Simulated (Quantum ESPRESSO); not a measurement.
# Variants of one calculation on In2HgTe4 (I-4, 7 atoms in the cell)

```xyz
7
Lattice="-3.0930 3.0930 6.1850 3.0930 -3.0930 6.1850 3.0930 3.0930 -6.1850" Properties=species:S:1:pos:R:3 pbc="T T T"
In     0.0000     3.0930     3.0925
Hg     0.0000     0.0000     0.0000
Te     1.6702     1.4228     1.6699
Te     1.4228     4.5158    -1.6699
Te     1.4228     1.6702     7.8550
Te     1.6702    -1.4228     4.5150
In     0.0000     0.0000     6.1850
```

Base run A: Quantum ESPRESSO with PBEsol, GBRV 1.5 ultrasoft (PBESOL) pseudopotentials, self-consistent single point.

Its settings: ecutwfc = 40 Ry; ecutrho = 200 Ry; occupations = smearing; smearing = cold; degauss = 0.0036749 Ry; potentials = {In: in_pbesol_v1.4.uspp.F.UPF, Hg: hg_pbesol_v1.uspp.F.UPF, Te: te_pbesol_v1.uspp.F.UPF}; K_POINTS = automatic 3 3 3 0 0 0; conv_thr = 1e-11 Ry.

The starting cell comes from a database of published, mostly measured structures (it also holds non-ambient and calculated ones), without a prior relaxation at this level. Spin-orbit coupling is off.

ΔF is the free energy per atom less that of run A. A dash stands where there is no value to compare (another energy zero or no entropy term, no result, no spin, no clean gap, or a mesh too coarse for one). Absolute energies have different zeros for different potentials, functionals, Hubbard and dispersion terms and are not compared across them.

Run A gave: pressure (GPa) 2.37; largest force (eV/Å) 0.599; gap on the mesh (eV) 0.648; k-points 6.

Runs:
- B: nosym: default → true
- C: K_POINTS: automatic 3 3 3 0 0 0 → automatic 2 2 2 0 0 0
- D: ecutwfc: 40 Ry → 16 Ry; ecutrho: 200 Ry → 80 Ry
- E: nbnd: default → 35
- F: ecutrho: 200 Ry → 80 Ry
- G: pseudopotentials: {In: in_pbesol_v1.4.uspp.F.UPF, Hg: hg_pbesol_v1.uspp.F.UPF, Te: te_pbesol_v1.uspp.F.UPF} → {In: in_pbe_v1.4.uspp.F.UPF, Hg: hg_pbe_v1.uspp.F.UPF, Te: te_pbe_v1.uspp.F.UPF}; input_dft: default → vdw-df2 [vdW-DF2]
- H: mixing_ndim: default → 4
- I: diagonalization: default → rmm-paro
- J: mixing_beta: default → 0.5; mixing_mode: default → local-TF

What does run F change against A?

The free energy falls by 17.4 meV/atom, the pressure goes from 2.37 to 3.00 GPa, the largest force goes from 0.599 to 0.585 eV/Å and the gap on the mesh goes from 0.648 to 0.664 eV.

What does run D change against A?

The free energy rises by 12.7 eV/atom, the pressure goes from 2.37 to -210.0 GPa, the largest force goes from 0.599 to 0.531 eV/Å and the gap on the mesh goes from 0.648 to 0.566 eV.

What does run G change against A?

The pressure goes from 2.37 to 9.19 GPa, the largest force goes from 0.599 to 1.225 eV/Å and the gap on the mesh goes from 0.648 to 0.630 eV.

| run | ΔF (meV/atom) | pressure (GPa) | largest force (eV/Å) | gap on the mesh (eV) | k-points |
|---|---|---|---|---|---|
| A | 0.00 | 2.37 | 0.599 | 0.648 | 6 |
| B | 0.00 | 2.37 | 0.599 | 0.648 | 14 |
| C | 31.2 | 2.53 | 0.529 | 0.641 | 4 |
| D | 12693.4 | -210.03 | 0.531 | 0.566 | 6 |
| E | 0.00 | 2.37 | 0.599 | 0.648 | 6 |
| F | -17.4 | 3.00 | 0.585 | 0.664 | 6 |
| G | – | 9.19 | 1.225 | 0.630 | 6 |
| H | 0.00 | 2.37 | 0.599 | 0.648 | 6 |
| I | 0.00 | 2.37 | 0.599 | 0.648 | 6 |
| J | 0.00 | 2.37 | 0.599 | 0.648 | 6 |
